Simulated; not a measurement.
The starting structures come from a database of crystals and need not be the phases stable at ambient conditions.

Consider the following.

```
AlAs
1.0
    4.09366     0.00000     0.00000
    0.00000     4.09366     0.00000
    2.04683     2.04683     2.83790
Al As
1 1
Direct
  0.00000   0.00000   0.00000
  0.25000   0.75000   0.50000
```

Space group of this cell: I-4m2. The cell is strained (lengths across the current scaled by 1.02, ions clamped); by r2SCAN its mean pressure is -2.7 GPa.

Transport runs along the normal of the first two printed cell vectors, the (001) (indices of the unstrained crystal) plane of the conventional cell.

No gap correction and no spin-orbit coupling; mid-gap values are interpolated between computed energies.

Q: State the band gap and the smallest decay constant κ at mid-gap according to r2SCAN.

A: Gap 1.74 eV on a 10×10×10 mesh; κ = 0.131 1/Å, at the zone centre.
